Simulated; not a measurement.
Consider InAs in the zinc blende structure (space group F-43m, No. 216).

```xyz
2
Lattice="0.0000 3.0435 3.0435 3.0435 0.0000 3.0435 3.0435 3.0435 0.0000" Properties=species:S:1:pos:R:3 pbc="T T T"
As     4.5652     4.5652     4.5652
In     0.0000     0.0000     0.0000
```

The other end (x = 1) is CdAs in the zinc blende structure (space group F-43m, No. 216; a hypothetical phase, not in the database extracts checked): 27.16 Å³/atom, gap zero; this end may not be an ambient phase.

Computed with Kohn–Sham DFT with the PBEsol functional, run with PAW and 420 eV plane waves, no spin-orbit coupling.

For the base:

```
Item                             Result
-----------------------------  --------
Shortest interatomic distance  263.6 pm
```

One thing is altered: a fraction x = 0.333 of the In sites is given to Cd, ordered in a cell of 6 atoms (starting symmetry I-4m2) and fully relaxed.

Tabulated Pauling electronegativity and covalent radius: In 1.78, 1.42 Å; Cd 1.69, 1.44 Å.

Starting cell:

```
CELL_PARAMETERS angstrom
      0.00000    -3.03104    -3.03104
      0.00000    -3.03104     3.03104
     -9.09313     3.03104     0.00000
ATOMIC_POSITIONS crystal
  As 0.25000 0.75000 0.50000
  As 0.58333 0.08333 0.16667
  As 0.91667 0.41667 0.83333
  In 0.00000 0.00000 0.00000
  In 0.33333 0.33333 0.66667
  Cd 0.66667 0.66667 0.33333
```

Task: Estimate the effect on the shortest interatomic distance, mixing energy and deviation of the volume from the linear.

Result: The shortest interatomic distance falls by 2.24 pm, from 263.6 pm to 261.3 pm; the mixing energy is -0.01 eV/atom (to 0.01 eV only: unlike meshes or grids) (against an end that may be hypothetical); the deviation of the volume from the linear (Vegard-type) interpolation amounts to 0.0 %.

Each cell is one ordered arrangement of few atoms, which overstates ordering effects compared with a random alloy. Stability against distortions was not tested. All final runs are without spin polarisation. An odd electron count without spin: CdIn2As3 and CdAs. The zero or small gap of InAs can change with the level of theory.
